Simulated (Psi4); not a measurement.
Psi4 1.11, B3LYP/def2-svp, scf_type pk: Ca(Br)(OH)(OH2)2 ([OH][Ca](<-[OH2])(<-[OH2])[Br]), 10 atoms. The geometry is a generated start, not checked to be a minimum at this level.

```
Property                                          Value
-----------------------  ------------------------------
task                                             energy
method                                            b3lyp
basis                                          def2-svp
memory                                             7 GB
e_convergence                                     1e-08
d_convergence                                     1e-07
guess                    auto, which took SAD (default)
diis_max_vecs                              10 (default)
scf_initial_accelerator                 adiis (default)
dft_radial_points                          75 (default)
dft_spherical_points                      302 (default)
basis functions                                     123
grid points                                      216312
```

```xyz
10

Ca     0.5663     0.0739     0.4540
Br     1.2148     1.6826    -1.4478
O      1.2480    -1.7316     0.4035
H      1.3780    -2.5575     0.8628
O     -0.8527    -1.1406    -0.8007
H     -0.0625    -1.6486    -0.3847
H     -0.6188    -1.0865    -1.7369
O     -0.7677     1.8411     1.0431
H     -1.5857     2.2370     1.3690
H     -0.5198     2.3302     0.2378
```

The reference run uses exact four-centre integrals (scf_type = pk). Each setting ran once; only counts and results are compared.

Measured:

```tsv
setting	energy against the reference
scf_type = cd, cholesky_tolerance = 1e-06	−0.0076 meV/atom
scf_type = cd, cholesky_tolerance = 1e-05	−0.41 meV/atom
scf_type = cd, cholesky_tolerance = 0.001	−5.9 meV/atom
scf_type = cd, cholesky_tolerance = 0.01	−530 meV/atom
```

Predict the row for scf_type = cd, cholesky_tolerance = 0.0001 (default).

energy against the reference: −1.6 meV/atom. Total energies are compared; such shifts often cancel in part in energy differences.
